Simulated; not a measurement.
# A constructed model of the (111)B surface of 3C silicon carbide, C-terminated, 2x2 C adatom at T1 (bottom of the slab: 4 H on 4 bottom sites)

These are PBE (plane waves to 420 eV, PAW) values and carry that method's errors.

Set-up: 37 atoms, 11.3 Å thick at the start with caps and adatoms (thin: gaps and levels are the slab's own); mesh 5x5x1; 0.025 eV smearing; dipole correction on; 8 atoms held, the rest relaxed; start symmetry kept, larger cells not searched; no spin (no spin-polarised run to compare, though such a face may carry moments), no spin-orbit, no U. The slab shows no gap on its mesh. In PBE it lies 0.31 eV a 1x1 cell over the lowest computed structure of the same composition (2x2 C adatom at H3).

```
Quantity                                              Result
-----------------------------  -----------------------------
work function of the top face                        6.56 eV
energy released by relaxation                        2.21 eV
cost                           around 8 core-minutes (rough)
```
